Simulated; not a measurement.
**A computed series for LiC: response to strain**

The reference is LiC (space group Immm, No. 71; a = 3.5736 Å, b = 4.8048 Å, c = 5.3052 Å).

Strains are applied to the cell and any free atomic positions relax.

Level of theory: plane-wave PAW DFT at the PBEsol level (unnamed code 420 eV), scalar-relativistic without spin-orbit coupling, earlier PAW set.

Notes on the quantities. energy relative to the base: free energy F.

| isotropic strain (%) | energy relative to the base (meV/atom) |
|---|---|
| -4.52 | 33.9 |
| 0 | 0.0 |
| 0.52 | ? |
| 2.22 | 6.8 |
| 5.79 | 41.7 |

Question: Fit ΔE = Aε² + Bε³ (ε in %) to the rows shown and predict the withheld row.

Answer: Least squares on the printed values gives A = 1.48 and B = -0.040 meV/atom (largest residual 0.0 meV/atom); this predicts 0.4 meV/atom, and the run gives 0.4 meV/atom, in agreement.

Whether these cells are dynamically stable was not tested.
